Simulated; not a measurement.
Worked calculations on one periodic cell of amorphous Zr$_{30}$O$_{60}$: Zr30O60, 90 atoms, volume 1130.0 Å³, made by a melt-quench on the CHGNet potential and relaxed with DFT. O atoms were pushed apart under 1.9 Å during the dynamics, to hinder bonds among them. It is a model cell: composition and starting density were chosen by hand, and all elements were melted together. Cycles of charging were run to anneal it. The numbers are results of PBE, scalar-relativistic without spin-orbit coupling (plane waves to 420 eV, PAW), not measurements. Sampling: a 2×2×2 Γ-centred mesh; Fermi-Dirac width 0.02 eV; no spin polarisation. Its volume was relaxed, its shape was free, and it stands at a mean pressure of 0.0 GPa with stress components up to 0.1 GPa; the relaxation ran on the zone centre alone. Its density went from a set 5.26 to 5.43 g/cm³. The cell is small and was quenched far faster than a real film, so it is one sample of the glass.

Total energies at the same level (extrapolated to zero smearing): the glass cell -159706.422 eV at 0.0 GPa; monoclinic ZrO2, relaxed, -21296.1357 eV for 12 atoms.

How much energy would crystallisation to that phase release at 0 K?

Per atom: -159706.422/90 − (-21296.1357/12) = -1774.5158 − (-1774.6780) = +0.1622 eV. A formula unit has 3 atoms, so this is 3 × 0.1622 = 0.487 eV, or 47 kJ/mol (1 eV = 96.485 kJ/mol). Read it as an upper bound for a slowly cooled glass; no measured value is set beside it.

Count formal charges (Zr +4, O -2). What does the count lead one to expect at the Fermi level, and what does the calculation give?

30 × (+4) + 60 × (-2) = 0. The charges balance, so the anion-derived valence states can be full and a gap can open. On this mesh the highest filled and lowest empty level lie 3.42 eV apart, the PBE gap of this cell, with a localised state at one edge or both.

Four energies for an added electron at PBE on the zone centre alone (charged cells in a uniform background, spin-polarised): neutral at the neutral geometry -159706.381 eV; charged at the neutral geometry -159693.332 eV; charged and relaxed -159693.722 eV; neutral at the charged geometry -159705.694 eV.

Find the two relaxation energies and their sum, the reorganisation energy.

On charging: -159693.332 − (-159693.722) = 0.390 eV. On discharging: -159705.694 − (-159706.381) = 0.687 eV. The sum is 1.077 eV. The carrier's level spreads over 9 of the 90 atoms' worth, so it counts as partly localised, most on one Zr atom with neighbours O 1.97 Å, O 2.09 Å, O 2.18 Å, O 2.19 Å, O 2.25 Å, O 2.26 Å (neutral geometry). The values are uncorrected: the image energy of a point charge in this cell, 2.84 × 14.40 / (2 × 10.4) = 2.0 eV before screening, is screened by electrons alone at the fixed geometry and by ions too after relaxing, and the carrier can be spread before it relaxes, so each term can be off by up to that value times 1/ε∞, some tenths of an eV. PBE's self-interaction favours spread-out carriers, so a hybrid can localise more.

Four energies for a hole at PBE on the zone centre alone (charged cells in a uniform background, spin-polarised): neutral at the neutral geometry -159706.381 eV; charged at the neutral geometry -159715.794 eV; charged and relaxed -159716.059 eV; neutral at the charged geometry -159705.546 eV.

Find the two relaxation energies and their sum, the reorganisation energy.

On charging: -159715.794 − (-159716.059) = 0.265 eV. On discharging: -159705.546 − (-159706.381) = 0.835 eV. The sum is 1.100 eV. The carrier's level spreads over 3 of the 90 atoms' worth, so it counts as localised, most on one O atom with neighbours Zr 1.96 Å, Zr 1.97 Å (neutral geometry). The values are uncorrected: the image energy of a point charge in this cell, 2.84 × 14.40 / (2 × 10.4) = 2.0 eV before screening, is screened by electrons alone at the fixed geometry and by ions too after relaxing, and the carrier can be spread before it relaxes, so each term can be off by up to that value times 1/ε∞, some tenths of an eV. PBE's self-interaction favours spread-out carriers, so a hybrid can localise more.
